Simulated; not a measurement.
Surface: Si(111) 1x1 surface, 6 top atoms, 3 bilayers, bottom bilayer H-capped and fixed, every top atom capped by H; cell 11.5 x 6.6 Å; one H replaced by OH; about 9 Å thick over its heavy atoms, 18 atoms held. These are PBE-D3(BJ) (plane waves to 420 eV, PAW) values and carry that method's errors. Sampling: 1x2x1 k points. The slab states were run without spin polarisation. A thicker slab, a larger cell or a denser mesh can move such energies by a tenth of an eV or more. No zero-point or entropy terms are included. Relaxed states are local minima reached from one prepared geometry each.

Two relaxed structures of one slab. First:

```
atom    x (Å)  y (Å)   z (Å)
------  -----  -----  ------
Si(17)  5.755  3.373   9.467
H(30)   3.819  6.546  11.005
H(45)   7.682  6.540  11.002
O(47)   5.769  3.625  11.181
H(48)   5.791  4.585  11.391
Zr(a0)  5.763  2.972  13.477
Cl(a1)  5.784  5.365  13.529
Cl(a2)  3.736  1.901  12.936
Cl(a3)  5.755  2.642  15.787
Cl(a4)  7.786  1.891  12.945
```

Second:

```
atom    x (Å)  y (Å)   z (Å)
------  -----  -----  ------
Si(17)  5.761  3.364   9.569
H(30)   3.614  6.607  10.943
H(45)   7.837  6.664  10.978
O(47)   5.772  3.395  11.245
H(48)   4.586  6.441  11.933
Zr(a0)  5.716  2.553  12.989
Cl(a1)  5.717  6.499  12.650
Cl(a2)  3.365  2.015  13.046
Cl(a3)  5.652  4.009  14.830
Cl(a4)  8.008  1.894  13.274
```

### Question
Which bonds form, break or change markedly between them, and what is the energy change?

### Answer
| pair | first (Å) | second (Å) | change |
|---|---|---|---|
| O(47)-H(48) | 0.98 | 3.34 | breaks |
| O(47)-Zr(a0) | 2.39 | 1.94 | tightens |
| H(48)-Cl(a1) | 2.28 | 1.34 | forms |
| Zr(a0)-Cl(a1) | 2.39 | 2.72 | breaks; the second distance is to the periodic image of Zr in the next cell along y, which the HCl now touches |
Energy change +0.65 eV.
